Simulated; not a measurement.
Faces of germanium at Δμ(H) = −1.0 eV and Δμ(Cl) = −1.8 eV: the lowest computed structure of each face and its surface energy. Each slab's bottom is built like the top, but without the rebonding on (310), and closed by H; its share is half the symmetric H-closed slab's excess energy. Atoms count from the bulk crystal, ½ H2 and ½ Cl2 at 0 K; no zero-point or thermal terms; pairings within the small cells named, not the largest reconstructions. Small differences also carry the error of unlike k-meshes.

All values below come from PBE (plane waves to 420 eV, PAW).

```csv
face,area of the 1x1 cell (Å²),structures tried,lowest structure,γ (J/m²)
(310),52.5,10,"rebonded: 2 pairs of surface atoms bonded, Cl on every dangling bond",0.89
(331),36.2,10,Cl on every dangling bond,0.97
(510),84.6,15,"2 pairs of surface atoms bonded, Cl on every dangling bond",0.89
```
